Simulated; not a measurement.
Consider B in a hypothetical prototype structure, not boron's ordinary icosahedral form (space group Cmce, No. 64; a = 2.938 Å, b = 5.324 Å, c = 3.264 Å). Axes: x, y, z lie along a, b, c of the conventional cell.

(Cell as relaxed with PBE.)

Levels (PAW): PBE (420 eV, without spin-orbit coupling); PBEsol (420 eV, no spin-orbit coupling).

Each level relaxes its own structure.

```
base                 PBE   PBEsol
---------------  -------  -------
volume per atom  6.38 Å³  6.30 Å³
band gap            zero     zero
```

One thing is altered: strain tensor (xx, yy, zz, yz, xz, xy) = (+0.94, −1.08, −0.70, −0.30, −0.04, +0.50) %; the atoms relax in the strained cell.

```csv
quantity,PBE,PBEsol
band gap,zero,zero
shortest interatomic distance,1.746 Å,1.742 Å
pressure,2.5 GPa,2.5 GPa
energy relative to the base (free energy F),+3.3 meV/atom,+3.4 meV/atom
space group,P-1 (No. 2),P-1 (No. 2)
```

PBE's shortest interatomic distance lies 0.004 Å above PBEsol's (0.2 %); the two agree on the band gap, pressure, energy relative to the base and space group. Neither level is exact; PBEsol is the comparison here, not a measurement.

For a metal the k-mesh used (13 × 13 × 10) is rough: anisotropic stresses are uncertain by several tenths of a GPa, and small strain energies follow. No symmetry-breaking start was tried, so stability is untested.
